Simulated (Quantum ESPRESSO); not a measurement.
# A series of runs on Sr12Sn4N3 (P4/mmm, 19 atoms in the cell)

```xyz
19
Lattice="5.3197 0.0000 0.0000 0.0000 5.3197 0.0000 0.0000 0.0000 21.4684" Properties=species:S:1:pos:R:3 pbc="T T T"
Sr     2.6599     2.6599    18.5317
Sr     2.6599     2.6599     2.9367
Sr     2.6599     2.6599     8.1045
Sr     2.6599     2.6599    13.3639
Sr     2.6599     0.0000     0.0000
Sr     0.0000     2.6599     0.0000
Sr     2.6599     0.0000     5.4742
Sr     2.6599     0.0000    15.9942
Sr     0.0000     2.6599     5.4742
Sr     0.0000     2.6599    15.9942
Sr     2.6599     0.0000    10.7342
Sr     0.0000     2.6599    10.7342
Sn     0.0000     0.0000    18.9619
Sn     0.0000     0.0000     2.5064
Sn     0.0000     0.0000     8.0502
Sn     0.0000     0.0000    13.4182
N      2.6599     2.6599     5.3665
N      2.6599     2.6599    16.1019
N      2.6599     2.6599    10.7342
```

Base run A: PBEsol, GBRV 1.5 ultrasoft (PBESOL) pseudopotentials run with Quantum ESPRESSO, self-consistent single point.

Its settings: ecutwfc = 40 Ry; ecutrho = 200 Ry; occupations = smearing; smearing = fermi-dirac; degauss = 0.0073499 Ry; potentials = {Sr: sr_pbesol_v1.uspp.F.UPF, Sn: sn_pbesol_v1.4.uspp.F.UPF, N: n_pbesol_v1.2.uspp.F.UPF}; K_POINTS = automatic 4 4 1 0 0 0; conv_thr = 1e-10 Ry; mixing_beta = 0.4.

The starting cell comes from a database of computed structures (which also holds hypothetical and non-ambient phases and stackings), without a prior relaxation at this level. Its lattice was rescaled by a random factor within 2.5 % of one.

ΔF is the free energy per atom less that of run A. 

```csv
run,change,ΔF (meV/atom),pressure (GPa),largest force (eV/Å)
A,base,0.00,-2.70,0.243
B,lattice scaled by 0.97,-20.6,0.51,0.144
C,lattice scaled by 0.97; ecutwfc: 40 Ry → 24 Ry; ecutrho: 200 Ry → 120 Ry,410.4,-7.05,0.151
D,lattice scaled by 0.985,-17.4,-1.26,0.062
E,lattice scaled by 0.985; ecutwfc: 40 Ry → 24 Ry; ecutrho: 200 Ry → 120 Ry,413.2,-8.47,0.061
F,lattice scaled by 1.015; ecutwfc: 40 Ry → 24 Ry; ecutrho: 200 Ry → 120 Ry,461.1,-10.42,0.401
G,lattice scaled by 1.03; ecutwfc: 40 Ry → 24 Ry; ecutrho: 200 Ry → 120 Ry,501.6,-11.04,0.536
H,ecutwfc: 40 Ry → 24 Ry; ecutrho: 200 Ry → 120 Ry,431.0,-9.58,0.245
```

Run H against A: The free energy rises by 431 meV/atom, the pressure goes from -2.70 to -9.58 GPa and the largest force hardly changes (0.243 to 0.245 eV/Å).

Run B against A: The free energy drops by 20.6 meV/atom, the pressure goes from -2.70 to 0.51 GPa and the largest force goes from 0.243 to 0.144 eV/Å.
